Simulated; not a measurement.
The starting structures come from a database of crystals and need not be the phases stable at ambient conditions.

Consider the following.

```
GaAs
1.0
    3.99359     0.00000     0.00000
    0.00000     6.58611     0.00000
    1.99680     0.00000     3.45855
Ga As
2 2
Direct
  0.33333   0.00002   0.33333
  0.66667   0.50002   0.66667
  0.33333   0.62598   0.33333
  0.66667   0.12598   0.66667
```

Space group of this cell: P6_3mc, wurtzite. The cell is taken as given.

The current runs along the normal of the first two printed vectors, the (100) plane. All runs by the program, plane waves and PAW, without spin-orbit coupling; the base is r2SCAN.

```tsv
run	mean pressure (GPa)	gap (eV)	mid-gap κ (1/Å)
base	0.0	0.97	0.058
all lengths scaled by 0.98	5.0	(withheld)	(withheld)
all lengths scaled by 1.02	-3.7	0.50	0.031
lda in place of r2scan	-2.4	0.24	0.016
lengths across the current scaled by 0.98, ions clamped	3.3	(withheld)	(withheld)
lengths across the current scaled by 1.02, ions clamped	-2.6	(withheld)	(withheld)
lengths along the current scaled by 0.97, ions clamped	2.5	1.09	0.069
lengths along the current scaled by 1.03, ions clamped	-1.9	0.69	0.049
pbesol in place of r2scan	-0.3	0.40	0.026
```

Q: Complete the blanks.

A: 
- all lengths scaled by 0.98, gap (eV): 1.24
- all lengths scaled by 0.98, mid-gap κ (1/Å): 0.083
- lengths across the current scaled by 0.98, ions clamped, gap (eV): 1.05
- lengths across the current scaled by 0.98, ions clamped, mid-gap κ (1/Å): 0.080
- lengths across the current scaled by 1.02, ions clamped, gap (eV): 0.59
- lengths across the current scaled by 1.02, ions clamped, mid-gap κ (1/Å): 0.038
